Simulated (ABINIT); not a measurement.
## Short convergence ladders for Hf (P-3m1, 2 atoms in the cell)

```yaml
crystal:
  lattice:
    - [1.60298, -2.77643, 0.00000]
    - [1.60298, 2.77643, 0.00000]
    - [0.00000, 0.00000, 5.07525]
  atoms:
    - { symbol: Hf, position: [0.33333, 0.66667, 0.25985] }
    - { symbol: Hf, position: [0.66667, 0.33333, 0.75000] }
```

Base method: PBE, norm-conserving pseudopotentials (PseudoDojo nc-sr-05 PBE standard) (plane waves; ABINIT 10.0.3).

Base settings: pseudos = [Hf.upf]; ecut = 29 Ha; occopt = 3; tsmear = 0.1 eV; ngkpt = 6 6 3; nshiftk = 1; shiftk = 0 0 0; potentials = PseudoDojo nc-sr-05 PBE standard; nband = 17; kptopt = 2.

The count of work is k-points × plane waves × bands × iterations; it is no time. Core times come from one kind of shared machine, to one figure; runs under 30 s give none.

**The k-point mesh**

The second cell is the first with its lattice scaled by 0.98.

Only quantities that move along the ladder and can be compared are tabulated.

```tsv
ngkpt	free energy less the last step's (meV/atom)	energy of the compressed cell less the first (meV/atom)	pressure (GPa)	largest difference of a force vector from the last step's (eV/Å)	count of work / last	core time / last (rough)
2 2 1	-478.14	6.50	-1.88	0.108	0.040	–
3 3 2	-39.72	22.93	-0.70	0.070	0.18	–
4 4 3	0.93	33.35	0.36	0.028	0.46	0.4
5 5 3	-21.28	24.76	-0.52	0.038	0.68	0.8
6 6 3	0.00	33.28	0.47	0.000	1.0	1
```

Coarsest ngkpt that holds the free energy within 5 meV/atom: not settled: the last two steps still differ by 21 meV/atom, over half the tolerance, so the ladder does not show it.

Coarsest ngkpt that holds the energy of the compressed cell less the first within 2 meV/atom: not settled: the last two steps still differ by 8.5 meV/atom, over half the tolerance, so the ladder does not show it.

Coarsest ngkpt that holds the pressure within 0.5 GPa: not settled: the last two steps still differ by 0.99 GPa, over half the tolerance, so the ladder does not show it.

**Shifted k-point meshes**

In this ladder: shiftk = 0.5 0.5 0.5.

Only quantities that move along the ladder and can be compared are tabulated.

| ngkpt | free energy less the last step's (meV/atom) | pressure (GPa) | largest difference of a force vector from the last step's (eV/Å) | count of work / last |
|---|---|---|---|---|
| 2 2 1 | 578.10 | 7.28 | 1.926 | 0.017 |
| 3 3 2 | -36.68 | -0.38 | 0.090 | 0.070 |
| 4 4 3 | -8.22 | -0.36 | 0.057 | 0.19 |
| 8 8 4 | 0.00 | 0.00 | 0.000 | 1.0 |

Coarsest ngkpt that holds the forces within 0.02 eV/Å: not settled: the last two steps still differ by 0.057 eV/Å, over half the tolerance, so the ladder does not show it.

Coarsest ngkpt that holds the pressure within 1 GPa of the last step, with all finer ones: 3 3 2, at 0.070 of the last step's count of work; the step before is off by 7.3 GPa.

Coarsest ngkpt that holds the free energy within 5 meV/atom: not settled: the last two steps still differ by 8.2 meV/atom, over half the tolerance, so the ladder does not show it.

**The k-point mesh at a smearing width of 0.02 eV**

In this ladder: tsmear = 0.02 eV.

Only quantities that move along the ladder and can be compared are tabulated.

```csv
ngkpt,free energy less the last step's (meV/atom),pressure (GPa),largest difference of a force vector from the last step's (eV/Å),count of work / last,core time / last (rough)
4 4 3,26.00,0.24,0.010,0.071,0.07
6 6 4,15.40,0.14,0.061,0.21,0.1
7 7 4,-1.32,0.04,0.023,0.27,0.3
11 11 6,0.00,0.11,0.000,1.0,1
```

Coarsest ngkpt that holds the pressure within 0.1 GPa: not settled: the last two steps still differ by 0.07 GPa, over half the tolerance, so the ladder does not show it.

Coarsest ngkpt that holds the free energy within 5 meV/atom of the last step, with all finer ones: 7 7 4, at 0.27 of the last step's count of work and about 0.3 of the last step's time; the step before is off by 15 meV/atom.

Coarsest ngkpt that holds the forces within 0.02 eV/Å: not settled: the last two steps still differ by 0.023 eV/Å, over half the tolerance, so the ladder does not show it.

On the base run: the starting cell has typed, rounded lattice constants, without a prior relaxation at this level. Its lattice was rescaled by up to half a per cent. One atom was moved a little off its site on purpose. Without a gap this mesh is coarse (it stands for a supercell whose shortest vector is 15 Å).
